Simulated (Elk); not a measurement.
# Convergence study of the basis cutoff for Rh (Fm-3m, 1 atom in the cell)

```
CELL_PARAMETERS angstrom
      0.00000     1.90950     1.90950
      1.90950     0.00000     1.90950
      1.90950     1.90950     0.00000
ATOMIC_POSITIONS crystal
  Rh 0.00000 0.00000 0.00000
```

Computed with PBE, all-electron FP-LAPW, Elk's shipped species files, APW+lo basis with extra local orbitals in Elk.

Base settings: xctype = 20; rgkmax = 7.5; stype = 3; swidth = 0.00367493 Ha; ngridk = 5 5 5; gmaxvr = 14 1/bohr; nxlo = 2; lorbcnd = true; rmtscf = 0.92; lmaxi = 2.

The second cell is the first with its lattice scaled by 0.98.

The mesh stays at the base's, so the ladder's end is converged at best in this setting alone.

Only quantities that move along the ladder and can be compared are tabulated.

The starting cell has typed, rounded lattice constants, without a prior relaxation at this level. Its lattice was rescaled by up to half a per cent. Spin polarisation is off. Values depend on the basis (sphere radii, cutoffs, local orbitals), which need not be converged. Without a gap this mesh is coarse (it stands for a supercell whose shortest vector is 14 Å).

```tsv
rgkmax	free energy less the last step's (meV/atom)	energy of the compressed cell less the first (meV/atom)
4.44	7677.65	-796.58
4.74	5983.81	-664.79
5.03	4329.68	-392.07
5.3	3401.46	-349.08
5.56	2605.84	-272.09
5.81	1972.96	-199.05
6.27	1045.59	-17.21
6.71	559.38	37.29
7.12	302.08	46.14
7.5	148.13	80.09
7.87	80.43	75.22
8.22	46.61	68.94
8.71	18.71	71.90
9.19	7.10	74.12
9.92	0.00	76.12
```

Coarsest rgkmax that holds the free energy within 5 meV/atom: not settled: the last two steps still differ by 7.1 meV/atom, over half the tolerance, so the ladder does not show it.

Coarsest rgkmax that holds the energy of the compressed cell less the first within 1 meV/atom: not settled: the last two steps still differ by 2.0 meV/atom, over half the tolerance, so the ladder does not show it.
